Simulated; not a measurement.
System: CsCaH3 (Pm-3m, No. 221, 5 atoms in the cell; start mp-644203). Method: dielectric-dependent PBEsol hybrid (PAW).

Numerical settings: plane-wave cutoff 460 eV, 6×6×6 k mesh, Fermi–Dirac smearing 0.01 eV, scalar-relativistic PAW data made under PBE.

Cell (relaxed with PBEsol):

CaCsH3 is taken in the cubic space group Pm-3m (No. 221), the cubic perovskite structure, Pearson symbol cP5. Cell: a = 4.5399 Å, b = 4.5399 Å, c = 4.5399 Å, α = 90.00°, β = 90.00°, γ = 90.00°. Cs on 1a is coordinated by 12 H at 3.210 Å (cuboctahedral). Ca on 1b is surrounded by 6 H at 2.270 Å (octahedral). H on 3c is surrounded by 2 Ca at 2.270 Å and 4 Cs at 3.210 Å (octahedral). (Neighbours: up to the widest gap in distance over summed covalent radii, below 1.35, at either atom; cation-cation and far metal-metal contacts left out.)

Task: Estimate the band gap and Γ–Γ gap that the calculation returns.

Result: 
band gap: 4.98 eV (on the SCF k mesh)
Γ–Γ gap: 9.01 eV

Spin–orbit coupling is not included.

Computed values are for the static lattice.

It cost around 2.7 core-minutes (rough) of CPU time.

A start named mp-… is a Materials Project structure, which need not be a measured phase.

The program is a first-principles code.
